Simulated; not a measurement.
Unnamed-code run on LaSi3Ru (I4mm, 5 atoms in the cell): self-consistent single point.

Method: PBEsol with spin-orbit coupling, PAW files made with PBE (plane waves; the unnamed code).

```
LaSi3Ru
1.0
   -2.13273     2.13273     4.98224
    2.13273    -2.13273     4.98224
    2.13273     2.13273    -4.98224
La Si Ru
1 3 1
Direct
  0.99929   0.99929   0.00000
  0.41773   0.41773   0.00000
  0.26066   0.76066   0.50000
  0.76066   0.26066   0.50000
  0.65565   0.65565   0.00000
```

Reference input (self-consistent single point, DFT, PBEsol, plane waves, PAW files made with PBE): kpoints.mp_grid.grid = 9 9 9; hamiltonian.xc = pbesol; hamiltonian.pseudopotentials = {kind: paw} (the program's default PAW files); scf.occupations.method = gaussian; scf.occupations.width = 0.05 eV. This run's input differs from it in these lines:

Unnamed-code input:
```diff
@@ -16,3 +16,6 @@
   xc: pbesol
-  pseudopotentials: { paw: { folder: ./paw }, kind: paw }
+  pseudopotentials: { paw: { folder: ./paw }, kind: paw_fr }
+magnetization:
+  noncollinear: true
+  spin_orbit: true
 scf:
```

Output (repeated stretches shortened):

```
SCF iter   1: F=—  HF=-13858.639728 eV  |F-HF|=—  |Δ(HF+E_count)|=         —  Δρ=1.63e-1  dr2=5.10e1  dr2_m=0.00e0 (ungated)  ethr=3.10e-3  |M|=0.00e0 ∫|m|=0.00e0 μB  |m|>n=0.0e0 m-floor=0.0e0 τ_xc=0.0e0  β_m=0.30  ⟨swp⟩=5.8  Hψ=19170  notcnv=0
all-band conjugate gradients solve this SCF's bands
preconditioner: auto → Kerker (q_TF=auto, 2.371 Å⁻¹)
spin=Noncollinear: Kerker preconditioning applied to the charge; magnetization (m_x, m_y, m_z) channels mix plain (no charge-response kernel on spin).
   [... lines left out ...]
SCF iter   8: F=—  HF=-13853.087521 eV  |F-HF|=—  |Δ(HF+E_count)|=   6.16e-5  Δρ=2.61e-5  dr2=8.84e-7  dr2_m=0.00e0 (ungated)  ethr=6.43e-8  |M|=0.00e0 ∫|m|=0.00e0 μB  |m|>n=0.0e0 m-floor=0.0e0 τ_xc=0.0e0  β_m=0.97  ⟨swp⟩=2.1  Hψ=6116  notcnv=0  defer=415
SCF iter   9: F=-13853.087521 eV  HF=-13853.087521 eV  |F-HF|=5.54e-8  |Δ(HF+E_count)|=   1.07e-7  Δρ=6.69e-6  dr2=7.49e-8  dr2_m=0.00e0 (ungated)  ethr=2.56e-10  |M|=0.00e0 ∫|m|=0.00e0 μB  |m|>n=0.0e0 m-floor=0.0e0 τ_xc=0.0e0  ⟨swp⟩=19.7  Hψ=26198  notcnv=0
SCF 1 converged in 9 iterations: F = -13853.087521 eV  dr2 = 7.49e-8
Magnetization: |M| = 0.0000 μB,  M = (+0.0000, +0.0000, +0.0000) μB
Absolute magnetization: 0.0000 μB (∫|m|)
  site 0: m = (+0.0000, +0.0000, +0.0000) μB, |m| = 0.0000 μB  (R = 1.29 Å)
  site 1: m = (+0.0000, +0.0000, +0.0000) μB, |m| = 0.0000 μB  (R = 0.98 Å)
  site 2: m = (+0.0000, +0.0000, +0.0000) μB, |m| = 0.0000 μB  (R = 0.98 Å)
  site 3: m = (+0.0000, +0.0000, +0.0000) μB, |m| = 0.0000 μB  (R = 0.98 Å)
  site 4: m = (+0.0000, +0.0000, +0.0000) μB, |m| = 0.0000 μB  (R = 0.98 Å)
Free energy (F): -13853.087521 eV
Internal energy: -13853.085008 eV  (E = F + TS)
E sigma→0 (E₀):  -13853.086264 eV
Entropy (-TS):   -0.002513 eV (-0.503 meV/atom)
Fermi energy:    12.484556 eV
--- Forces (eV/Å), atoms counted from 1 ---
   [... lines left out ...]
  atom   5  Ru     0.00000000    -0.00000000    -0.01291363
--- Stress (GPa, compression-positive) ---
       -2.986891      -0.000000      -0.000000
       -0.000000      -2.986891       0.000000
       -0.000000      -0.000000      -2.936475
  P = ⅓ Tr σ = -2.9701 GPa (-29.701 kbar)
  The stress holds the Pulay correction. Without it, at fixed plane waves, as pw.x and ABINIT print it: P = -3.0319 GPa
```

The run converged in 9 iterations. Against the reference run the pressure stays at -2.97 GPa and the largest force goes from 0.088 to 0.094 eV/Å.

The starting cell comes from a database of computed structures (which also holds hypothetical and non-ambient phases and stackings), without a prior relaxation at this level. The unnamed code's pressure includes its estimate of the finite-basis (Pulay) stress.

Cost on one core of a shared machine: roughly 30 s.
